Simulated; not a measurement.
Consider ZnSiP2 in the chalcopyrite structure (space group I-42d, No. 122; a = 5.353 Å, c = 10.446 Å).

Structures relaxed with PBEsol (plane waves to 420 eV, PAW, no SOC), earlier PAW set.

Base:

Simulated powder pattern, Cu Kα, λ = 1.54184 Å (kinematic, ideal powder, no thermal factors, no anomalous dispersion; the 14 strongest lines at most, above 2 %, up to 2θ = 90°):

| 2θ (°) | I/Imax (%) | hkl |
|---|---|---|
| 18.63 | 14 | (101) |
| 29.14 | 100 | (112) |
| 30.63 | 6.8 | (103) |
| 33.48 | 3.8 | (200) |
| 38.58 | 7.5 | (211) |
| 46.01 | 3.2 | (213) |
| 48.08 | 22 | (220) |
| 48.72 | 42 | (204) |
| 57.21 | 27 | (312) |
| 58.34 | 13 | (116) |
| 70.35 | 6.6 | (400) |
| 72.37 | 3.1 | (008) |
| 77.89 | 5.2 | (332) |
| 78.87 | 10 | (316) |

Now apply this change: full substitution Si → S; the structure is relaxed again.

### Question
Predict the new powder pattern.

### Answer

Simulated powder pattern, Cu Kα, λ = 1.54184 Å (kinematic, ideal powder, no thermal factors, no anomalous dispersion; the 14 strongest lines at most, above 2 %, up to 2θ = 90°):

```json
[
 {"2θ (°)": "19.02", "I/Imax (%)": "10", "hkl": "(101)"},
 {"2θ (°)": "28.32", "I/Imax (%)": "5.6", "hkl": "(103)"},
 {"2θ (°)": "29.01", "I/Imax (%)": "100", "hkl": "(112)"},
 {"2θ (°)": "40.57", "I/Imax (%)": "4.7", "hkl": "(211)"},
 {"2θ (°)": "46.84", "I/Imax (%)": "46", "hkl": "(204)"},
 {"2θ (°)": "51.07", "I/Imax (%)": "17", "hkl": "(220)"},
 {"2θ (°)": "52.11", "I/Imax (%)": "18", "hkl": "(116)"},
 {"2θ (°)": "59.80", "I/Imax (%)": "23", "hkl": "(312)"},
 {"2θ (°)": "61.37", "I/Imax (%)": "4.9", "hkl": "(008)"},
 {"2θ (°)": "75.12", "I/Imax (%)": "5.3", "hkl": "(400)"},
 {"2θ (°)": "75.96", "I/Imax (%)": "11", "hkl": "(316)"},
 {"2θ (°)": "82.45", "I/Imax (%)": "4.4", "hkl": "(332)"},
 {"2θ (°)": "83.82", "I/Imax (%)": "8.0", "hkl": "(228)"},
 {"2θ (°)": "84.64", "I/Imax (%)": "4.1", "hkl": "(1 1 10)"}
]
```

The indices refer to each structure's own conventional cell; one index is shown for lines that coincide.

No phonon test of stability was made. As relaxed here, ZnP2S is a hypothetical phase, not in the database extracts checked. All final runs are without spin polarisation. On relaxing, ZnP2S kept the space group I-42d and the fourfold coordination of every atom, but its cell stretched markedly along c and shrank along a (a = 5.059 Å, c = 12.086 Å).

The program is an electronic-structure code.
